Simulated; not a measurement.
SnS: two layers a cell, second turned by 180° and not shifted, start Pnnm

Take SnS in the GeS type structure (space group Pnma, No. 62; a = 11.1550 Å, b = 3.9998 Å, c = 4.2614 Å) as the base.

Perturbation: the layers are restacked (two layers a cell, second turned by 180° and not shifted, start Pnnm; a/√3 is a third of the long diagonal of a hexagonal layer's cell, and shifts in brackets are in units of the in-plane vectors) and relaxed. The relaxation ended in Cmcm (No. 63): the layers themselves changed shape, so the shifts below aren't the effect of stacking alone.

All numbers come from PBE-D3(BJ) (PAW; 420 eV plane waves; spin-orbit coupling left out). k-mesh 8×3×8 (Γ-centred); smearing 0.05 eV (Fermi–Dirac), for the changed cell.

```tsv
quantity	base	changed	shift
density	5.27 g/cm³	5.36 g/cm³	+0.09 g/cm³
shortest interatomic distance	2.642 Å	2.599 Å	-0.043 Å
energy relative to the base (σ→0) (to 0.01 eV only: unlike meshes or grids)	0.00 eV/atom	+0.01 eV/atom	+0.01 eV/atom
band gap	0.70 eV	0.14 eV	-0.554 eV
gap character (in this cell's own zone, which can be folded)	–	indirect, Γ–Z (83 % along) → Γ	–
```

Whether these cells are dynamically stable was not tested. A zero or small gap of SnS can be the functional's error rather than a property of the material. k-point labels follow each cell's own Brillouin zone.
